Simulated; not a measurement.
**Ag on monolayer 1H MoS2, one in a 3x3 cell, started at the site 'hollow S-S-S'**

These are PBE (plane waves to 420 eV, PAW) values and carry that method's errors.

Slab: 28 atoms; k 2x2x1, smearing 0.01 eV, dipole-corrected; 1 atoms held, the rest relaxed; held to the part of the start's symmetry that mesh and held atoms allow; spin-polarised, ending with about 0.5 μB a cell, a value that depends on the mesh; orders that need a larger cell were not tried, no spin-orbit, no U, no dispersion correction. The slab shows no gap over 0.04 eV on its mesh. At the end it is bonded to 3 S. In PBE it is, or lies within 0.03 eV of, the lowest of the starts that converged.

- adsorption energy against an atom of fcc Ag: 2.00 eV
- work function of the top face: 4.04 eV
- change of the step from the bottom to the top vacuum level, against the clean slab: -0.56 eV
- energy released by relaxation: 0.11 eV
- height of the binding atom over the mean of the host atoms within 0.3 Å of the top one: 2.066 Å
- nearest host atoms of the binding atom: S at 2.75 Å, S at 2.75 Å, S at 2.75 Å
- largest move of a host atom: 0.02 Å
- cost: about 9 core-minutes (a rough figure)

A negative adsorption energy means that the adsorbate is more stable on the surface than in its reference.
